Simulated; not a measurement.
Unnamed-code run on ScAl (P4mm, 2 atoms in the cell): self-consistent single point.

Method: PBEsol, default PAW files made with PBE (plane waves; the unnamed code).

The change in words: lattice scaled by 0.98; kpoints.mp_grid.grid: 10 10 10 → 6 6 6; scf.occupations.width: 0.1 eV → 0.05 eV. Reference geometry:
```yaml
crystal:
  lattice:
    - [3.38046, 0.00000, 0.00000]
    - [0.00000, 3.38046, 0.00000]
    - [0.00000, 0.00000, 3.38046]
  atoms:
    - { symbol: Sc, position: [0.50000, 0.50000, 0.51479] }
    - { symbol: Al, position: [0.00000, 0.00000, 0.00000] }
```

Reference input (self-consistent single point, DFT, PBEsol, plane waves, default PAW files made with PBE): basis.ecutwfc = 420 eV; kpoints.mp_grid.grid = 10 10 10; hamiltonian.xc = pbesol; hamiltonian.pseudopotentials = {kind: paw} (the program's default PAW files); scf.occupations.method = fermi_dirac; scf.occupations.width = 0.1 eV. This run's input differs from it in these lines:

Unnamed-code input:
```diff
@@ -3,5 +3,5 @@
   lattice:
-    - [3.380461, 0.000000, 0.000000]
-    - [0.000000, 3.380461, 0.000000]
-    - [0.000000, 0.000000, 3.380461]
+    - [3.312852, 0.000000, 0.000000]
+    - [0.000000, 3.312852, 0.000000]
+    - [0.000000, 0.000000, 3.312852]
   atoms:
@@ -12,3 +12,3 @@
 kpoints:
-  mp_grid: { grid: [10, 10, 10] }
+  mp_grid: { grid: [6, 6, 6] }
 hamiltonian:
@@ -17,3 +17,3 @@
 scf:
-  occupations: { method: fermi_dirac, width: 0.1 }
+  occupations: { method: fermi_dirac, width: 0.05 }
 output:
```

Log, with long lists cut:

```
SCF iter   1: F=—  HF=-2636.835940 eV  |F-HF|=—  |Δ(HF+E_count)|=         —  Δρ=2.52e-3  dr2=2.96e-3  ethr=1.77e-3  ⟨swp⟩=5.1  Hψ=2332  notcnv=0
all-band conjugate gradients solve this SCF's bands
preconditioner: auto → none
SCF iter   2: F=—  HF=-2636.834736 eV  |F-HF|=—  |Δ(HF+E_count)|=   1.20e-3  Δρ=1.24e-3  dr2=3.52e-4  ethr=2.11e-5  ⟨swp⟩=1.8  Hψ=817  notcnv=0
SCF iter   3: F=—  HF=-2636.834674 eV  |F-HF|=—  |Δ(HF+E_count)|=   6.22e-5  Δρ=4.79e-4  dr2=1.18e-4  ethr=2.51e-6  ⟨swp⟩=2.0  Hψ=758  notcnv=0
SCF iter   4: F=—  HF=-2636.834646 eV  |F-HF|=—  |Δ(HF+E_count)|=   2.75e-5  Δρ=1.52e-4  dr2=3.09e-6  ethr=8.40e-7  ⟨swp⟩=2.0  Hψ=562  notcnv=0
SCF iter   5: F=—  HF=-2636.834676 eV  |F-HF|=—  |Δ(HF+E_count)|=   2.99e-5  Δρ=7.76e-6  dr2=1.11e-8  ethr=2.21e-8  ⟨swp⟩=1.8  Hψ=525  notcnv=0
SCF iter   6: F=-2636.834676 eV  HF=-2636.834676 eV  |F-HF|=9.32e-11  |Δ(HF+E_count)|=  8.21e-10  Δρ=1.63e-6  dr2=3.25e-10  ethr=7.91e-11  ⟨swp⟩=1.9  Hψ=1341  notcnv=0
SCF 1 converged in 6 iterations: F = -2636.834676 eV  dr2 = 3.25e-10
Free energy (F): -2636.834676 eV
Internal energy: -2636.827067 eV  (E = F + TS)
E sigma→0 (E₀):  -2636.830871 eV
Entropy (-TS):   -0.007610 eV (-3.805 meV/atom)
Fermi energy:    10.150657 eV
--- Forces (eV/Å), atoms counted from 1 ---
  atom   1  Sc     0.00000000     0.00000000    -0.27934926
  atom   2  Al    -0.00000000     0.00000000     0.27934935
--- Stress (GPa, compression-positive) ---
        2.684479       0.000000      -0.000000
        0.000000       2.684479       0.000000
       -0.000000       0.000000       2.603086
  P = ⅓ Tr σ = 2.6573 GPa (26.573 kbar)
  The stress holds the Pulay correction. Without it, at fixed plane waves, as pw.x and ABINIT print it: P = 2.6223 GPa
```

The run converged in 6 iterations. Against the reference run the free energy goes up by 7.5 meV/atom, the pressure goes from -2.30 to 2.66 GPa and the largest force goes from 0.236 to 0.279 eV/Å. The rise in free energy comes mainly from the narrower smearing, whose entropy term -TS goes from -15.2 to -3.8 meV/atom, and the k-mesh changed too, so it doesn't measure the energy cost of the compression.

The starting cell comes from a database of computed structures (which also holds hypothetical and non-ambient phases and stackings), without a prior relaxation at this level. Its lattice was rescaled by up to half a per cent. One atom was moved a little off its site on purpose. For this run, on top of that: lattice scaled by 0.98. The unnamed code's pressure includes its estimate of the finite-basis (Pulay) stress.
